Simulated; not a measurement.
Structures of equal composition on the (111)A surface of zinc-blende InP (In plane on top): 2x2 O adatom at H3; 2x2 O adatom at T4. The slabs share one bottom face, and each structure is named by its start. These are constructed structures in small cells; real faces may alloy, dewet or reconstruct in larger ones, and not all known structures of the face are among them. Slabs of about 15 Å with all that they carry, Fermi-Dirac smearing of 0.025 eV. Bottom of the slabs: H caps. Relaxed from the named starts with such symmetry as they have, on meshes of like density; energies extrapolated to zero smearing; no spin-orbit coupling, no U. Spin-polarised runs, if any, are marked in brackets, and their order is one that fits the cell; the others ran without spin.

Host crystal: zinc-blende InP, with a band gap (PBE, scalar-relativistic without spin-orbit coupling).

These are PBE (plane waves to 420 eV, PAW) values and carry that method's errors.

Problem. Order them by energy per 1x1 cell (lowest first) at the level PBE.

Solution. 2x2 O adatom at T4 (0.000 eV [spin start, no net moment], no gap over 0.04 eV on the mesh), 2x2 O adatom at H3 (0.049 eV [spin, 0.9 μB a cell], no gap over 0.04 eV on the mesh)
